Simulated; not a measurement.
The parent structure is RbBr in the rock salt structure (space group Fm-3m, No. 225; a = 7.018 Å). Axes: x, y, z lie along the cube axes.

Method: PBE, PAW, cutoff 420 eV, no SOC.

Free-standing slabs (2 atom(s) a layer) normal to the z axis with 15 Å of vacuum; in-plane cell held at bulk.

One change was made to it. Results:

The gap character amounts to direct at Γ; the shortest interatomic distance decreases by 0.108 bohr (6.631 bohr → 6.523 bohr); the band gap grows by 0.04 eV, from 4.19 eV to 4.23 eV.

### Question
What was done to the base?
A) 2 layers
B) 6 layers
C) 1 layer

### Answer
A, 2 layers. For comparison, the band gap in the other runs: 6 layers gives 4.16 eV; 1 layer gives 4.06 eV.

Stability against distortions was not tested. Labels are those of the standard path for the cell's own space group.
